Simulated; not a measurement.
Relaxation of the atoms of a (100) slab of MnF2 (cut from a parent of space group no. 136; 12 atoms in the cell) at several settings

```yaml
crystal:
  lattice:
    - [3.33062, 0.00000, 0.00000]
    - [0.00000, 4.90279, 0.00000]
    - [0.00000, 0.00000, 24.79510]
  atoms:
    - { symbol: Mn, position: [0.50000, 0.50000, 0.38255], spin: 4.0 }
    - { symbol: Mn, position: [0.00000, 0.00000, 0.48082], spin: 4.0 }
    - { symbol: Mn, position: [0.50000, 0.50000, 0.57909], spin: 4.0 }
    - { symbol: Mn, position: [0.00000, 0.00000, 0.67736], spin: 4.0 }
    - { symbol: F, position: [0.00000, 0.69517, 0.42091] }
    - { symbol: F, position: [0.00000, 0.30483, 0.34420] }
    - { symbol: F, position: [0.50000, 0.19517, 0.44246] }
    - { symbol: F, position: [0.50000, 0.80483, 0.32264] }
    - { symbol: F, position: [0.00000, 0.69517, 0.61745] }
    - { symbol: F, position: [0.00000, 0.30483, 0.54073] }
    - { symbol: F, position: [0.50000, 0.19517, 0.63900] }
    - { symbol: F, position: [0.50000, 0.80483, 0.51918] }
```
(The spins are starting values, not results.)

Base: PBE+U, PAW files. Its settings: kpoints.mp_grid.grid = 5 4 1; hamiltonian.xc = pbe; hamiltonian.pseudopotentials = {kind: paw} (the program's default PAW files); hamiltonian.hubbard.sites = [{species: Mn, l: d, u_eff: 3.9}] eV; hamiltonian.hubbard.projectors = ortho-atomic; magnetization.spin_polarized = true; scf.occupations.method = gaussian; scf.occupations.width = 0.02 Ry; efield.axis = 3; efield.dipole_correction = true.

Each line gives the change from the base single point and the result:

- atoms moved at random; relax: default → atoms; relax.f_tol: default → 0.03 eV/Å: largest force (vector length) 0.009 eV/Å; relaxation steps 17; free energy against the base single point -113.1 meV/atom.
- atoms moved at random; relax: default → atoms; relax.f_tol: default → 0.005 eV/Å: largest force (vector length) 0.003 eV/Å; relaxation steps 16; free energy against the base single point -113.1 meV/atom.
- atoms moved at random; scf.convergence.dr2_threshold: default (1e-07 eV) → 0.001 eV; relax: default → atoms; relax.f_tol: default → 0.03 eV/Å: largest force (vector length) 0.010 eV/Å; relaxation steps 14; free energy against the base single point -112.9 meV/atom.

The starting cell comes from a database of computed structures (which also holds hypothetical and non-ambient phases and stackings), without a prior relaxation at this level. The slab is cut from that crystal, and its faces are unrelaxed at the start. It is polar: its lower face ends in F and its upper face in bare Mn, so the energy gained on relaxing is not that of a stoichiometric, non-polar (100) surface. Its lattice was rescaled in the plane by a random factor within 2.5 % of one. The magnetic order is ferromagnetic, as in the typed start, whereas bulk rutile MnF2 is an antiferromagnet; other orders were not searched systematically. With U or open f shells several self-consistent states can exist. The program warned that, by what it read of turns of the moments, another magnetic order lies lower. In the base run, forces exceed 1 eV/Å. Without a gap this mesh is coarse (it stands for a supercell whose shortest in-plane vector is 17 Å).

These are the values that this program gave, and no reference: magnets with a U can end in a higher state.

Keys are those of the program.
